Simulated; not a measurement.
Cost against accuracy: vacuum between outermost atoms (Å) for a (101) slab of ZrOs (cut from a parent of space group no. 221; 10 atoms in the cell)

Cell: a = 3.2303 Å, b = 4.5683 Å, c = 25.2673 Å, α = 90.00°, β = 90.00°, γ = 90.00°.

Level of theory: LDA (PW92), PAW files made with PBE (plane waves).

Base settings: kpoints.mp_grid.grid = 5 4 1; hamiltonian.xc = lda; hamiltonian.pseudopotentials = {kind: paw} (the program's default PAW files); scf.occupations.method = cold; scf.occupations.width = 0.136 eV; efield.axis = 3; efield.dipole_correction = true.

Misses are taken against the tightest run, 28.0, which need not be fully converged itself. The energy is the free energy per atom.

The count of work is k-points × plane waves × bands × iterations; it is no time, and leaves out set-up, grids and terms that scale otherwise. 

The starting cell comes from a database of computed structures (which also holds hypothetical and non-ambient phases and stackings), without a prior relaxation at this level. The slab is cut from that crystal, and its faces are unrelaxed. Its lattice was rescaled in the plane by a random factor within 2.5 % of one. Spin polarisation is off. In the base run, forces exceed 1 eV/Å. Without a gap this mesh is coarse (it stands for a supercell whose shortest in-plane vector is 16 Å).

The runs (vacuum between outermost atoms (Å)): 3.0 | 4.0 | 5.0 | 6.0 | 8.0 | 10.0 | 12.0 | 15.0 | 16.0 | 18.0 | 22.0 | 28.0.

Question: Which is the coarsest setting among those run that, with all tighter ones, holds the energy within 5 meV/atom of the reference, and what does it save?

Answer: 8.0, off by 0.68 meV/atom; its saving against the reference is no more than about a factor of 2 in the count of work.

Question: What does the step from 6.0 to 22.0 buy?

Answer: It takes the miss in the energy from 8.2 to 0.01 meV/atom, for 2.2 times the count of work.

```csv
vacuum between outermost atoms (Å),energy less reference (meV/atom),largest difference in the force on any atom (eV/Å),count of work / reference
3.0,-254.74,2.524,0.33
4.0,-101.36,0.860,0.44
5.0,-29.38,0.255,0.35
6.0,-8.20,0.070,0.37
8.0,-0.68,0.005,0.46
10.0,-0.05,0.001,0.51
12.0,0.00,0.000,0.57
15.0,0.00,0.000,0.65
16.0,0.01,0.000,0.68
18.0,0.01,0.000,0.73
22.0,0.01,0.000,0.84
28.0,0.00,0.000,1.0
```

Keys are those of the program.
